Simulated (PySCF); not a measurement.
PySCF 2.14.0, unrestricted R2SCAN/def2-svp, df: Zn(Et)2 cation (C[CH2][Zn][CH2]C), charge +1, multiplicity 2, 15 atoms. The geometry is a generated start, not checked to be a minimum at this level.

| Property | Result |
|---|---|
| task | energy |
| method | r2scan |
| basis | def2-svp |
| two-electron scheme | density fitting |
| mol.max_memory | 3000 MB |
| mf.max_cycle | 100 |
| mf.init_guess | minao (default) |
| mf.DIIS | CDIIS (default) |
| mf.diis_space | 8 (default) |
| mf.conv_tol | 1e-09 (default) |
| mf.grids.level | 3 (default) |
| basis functions | 137 |
| grid points | 175192 |

```xyz
15

Zn    -0.1148     0.0293     0.2726
C      1.6026    -0.8488     1.0473
C      1.6662    -2.3437     0.7306
H      1.6480    -0.7213     2.1299
H      2.4975    -0.3704     0.6457
H      1.6856    -2.5203    -0.3441
H      0.8124    -2.8742     1.1483
H      2.5711    -2.7857     1.1546
C     -1.7891     0.8913    -0.6072
C     -1.5057     2.3080    -1.1085
H     -2.6199     0.9333     0.0988
H     -2.1339     0.2878    -1.4489
H     -0.7217     2.3118    -1.8649
H     -1.1966     2.9623    -0.2948
H     -2.4019     2.7406    -1.5594
```

Charge 1 and multiplicity 2 are set for this test and not shown to be the ground state.

One run each on 2 threads, 1 BLAS thread. Values of level_shift (Hartree) tried: 0 (default), 0.1, 0.3, 1.

Q: Predict the course of the Fock builds along this series.

A: Fewest Fock builds, within one of each other: 0 (default) with 14, 0.1 with 15. The count rises to 54 at 1. All converge to one solution.

```csv
level_shift (Hartree),Fock builds,end
0 (default),14,same solution
0.1,15,same solution
0.3,18,same solution
1,54,same solution
```
